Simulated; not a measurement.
## Point defect Nb interstitial in ferroelectric LiNbO3

Level of theory: PBE, PAW (plane waves to 420 eV). The supercell holds 120 host sites (2×2×1 repeats of a cell of 30 atoms), with a 2×2×2 Γ-centred k-point sampling for the final energies. Site at the start: void with 2O nearest, no. 1. These values are not converged in cell size to better than tenths of an eV. PBE underestimates the host's gap, which shifts levels and can delocalise carriers. Spin–orbit coupling is left out. Each charge was run from one starting moment only (1 μB, or without spin polarisation), so other spin states may lie lower. Charges +3 to +5 weren't run, though Nb⁵⁺, the usual ion in this oxide, would give +5.

The name describes the start; the neighbours show where the atoms ended.

```json
[
 {"charge": "+2", "moment (μB)": "1.0", "point group": "C1", "largest move off a lattice site (Å)": "0.57", "neighbours of the last Nb atom of the defect at the end (Å)": "O 2.04, O 2.05, O 2.09, O 2.09, O 2.12, O 2.13"},
 {"charge": "+1", "moment (μB)": "not spin-polarised", "point group": "C1", "largest move off a lattice site (Å)": "0.58", "neighbours of the last Nb atom of the defect at the end (Å)": "O 2.04, O 2.08, O 2.11, O 2.13, O 2.15, O 2.17"},
 {"charge": "0", "moment (μB)": "1.0", "point group": "C1", "largest move off a lattice site (Å)": "0.59", "neighbours of the last Nb atom of the defect at the end (Å)": "O 2.11, O 2.12, O 2.13, O 2.14, O 2.15, O 2.19"},
 {"charge": "−1", "moment (μB)": "not spin-polarised", "point group": "–", "largest move off a lattice site (Å)": "0.59", "neighbours of the last Nb atom of the defect at the end (Å)": "O 2.16, O 2.16, O 2.16, O 2.17, O 2.17, O 2.17"},
 {"charge": "−2†", "moment (μB)": "quenched", "point group": "–", "largest move off a lattice site (Å)": "0.59", "neighbours of the last Nb atom of the defect at the end (Å)": "O 2.16, O 2.16, O 2.16, O 2.17, O 2.17, O 2.17"}
]
```

† Not settled in this cell, so no level is given: charge −2: a level filled in part.

Point groups are those of the whole cell at tolerances of 0.03 and 0.1 Å ("near" where only the looser one holds); a dash means that none is given.

Starting moments that weren't kept: charge −2 began with 1 μB and ended with 0.0.
